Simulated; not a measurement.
Start from TiN in the rock salt structure (space group Fm-3m, No. 225; a = 4.2476 Å; relaxed with 0.1 eV smearing). Axes: x, y, z lie along the cube axes.

Computed with Kohn–Sham DFT with the PBE functional, run with PAW and 420 eV plane waves, scalar-relativistic without spin-orbit coupling.

The change: a pure shear with ε_xz = ε_zx = -0.0138, atoms relaxed at fixed cell.

Q: Predict the new stress and energy relative to the base.

A: The stress (xx, yy, zz, yz, xz, xy; compression positive) amounts to (0.1, -0.1, 0.1, 0.0, 4.6, 0.0) GPa; the energy grows by 3.8 meV/atom.

The cells carry an imposed strain or load. Whether these cells are dynamically stable was not tested. The base started in Pnma and relaxed to Fm-3m at this level. The final runs are not spin-polarised. An odd electron count without spin: TiN.
